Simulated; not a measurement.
Surface dipole of O on the unreconstructed (110) surface of bcc Ta against coverage, at the site 'hollow Ta-Ta-Ta', the lowest in the largest cell among the sites where it stayed whole and in place in three cells or more (slabs this thin don't tell apart sites within some 0.05 eV). Each cell holds one O; the change of the work function counts from the clean slab in the same cell, the adsorption energy from ½ O2(g) (no zero-point or thermal terms).

Computed with PBE (plane waves to 420 eV, PAW).

Slabs of 4 planes (6.8 Å), the lower half held, dipole-corrected, Fermi-Dirac smearing 0.1 eV, no spin-orbit coupling.

```tsv
area an adsorbate A (Å²)	k-mesh	Δφ (eV)	E_ads (eV)	height (Å)	moment of the cell (μB)
31.2	5x5	-0.31	-4.86	1.16	no spin
15.6	5x10	-0.02	-4.82	1.11	no spin
7.8	10x10	0.89	-4.41	1.08	no spin
```

Work out the dipole that each adsorbate adds along the outward normal, from the Helmholtz relation, and say how it changes with coverage.

A sheet of dipoles p at n = 1/A per area shifts the vacuum level, Δφ = −e n p/ε₀, so p = −ε₀ A Δφ/e with ε₀ = 0.005526 e/(V·Å) and 1 e·Å = 4.803 D. A = 31.2 Å²: p = 0.053 e·Å = 0.26 D. A = 15.6 Å²: p = 0.002 e·Å = 0.01 D. A = 7.8 Å²: p = -0.038 e·Å = -0.18 D. The dipole points out of the surface at the lowest coverage (positive end outward, lowering the work function) , is close to zero at A = 15.6 Å² (too small for its sign to be sure) and points into the surface at A = 7.8 Å².

Topping's model of dipoles that weaken each other is not fitted: it wants three cells n × n with a clear dipole that keeps its sign and shrinks with coverage.

Binding. From the thinnest to the densest layer E_ads moves by 0.45 eV: binding is weaker in the densest layer. The k-meshes are equally dense in all three cells, but the slabs are thin, which leaves some hundredths of an eV open.
